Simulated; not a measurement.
Neutral vacancies and substitutions in the (100) surface of silicon (2x1 dimers with OH on every atom; a constructed slab, bottom: dihydride, held), one in a cell of 60 Å²; formation energies from the elements' reference phases.

Calculation: PBE (plane waves to 420 eV, PAW).

| defect | formation energy (eV) | moment (μB) |
|---|---|---|
| Al on a Si site, middle of the slab | 1.04 | 0.3 |
| As on a Si site, surface | [?] | 0.0 |
| B on a Si site, middle of the slab | [?] | 0.0 |
| Ga on a Si site, middle of the slab | 0.79 | 0.3 |
| Ge on a Si site, middle of the slab | [?] | – |
| P on a Si site, surface | 0.84 | 0.0 |
| W on a Si site, surface | 3.35 | 2.0 |

Problem. Some entries are withheld; supply them.

Solution. 
- As on a Si site, surface, formation energy (eV): 1.55
- B on a Si site, middle of the slab, formation energy (eV): 0.96
- Ge on a Si site, middle of the slab, formation energy (eV): 0.10
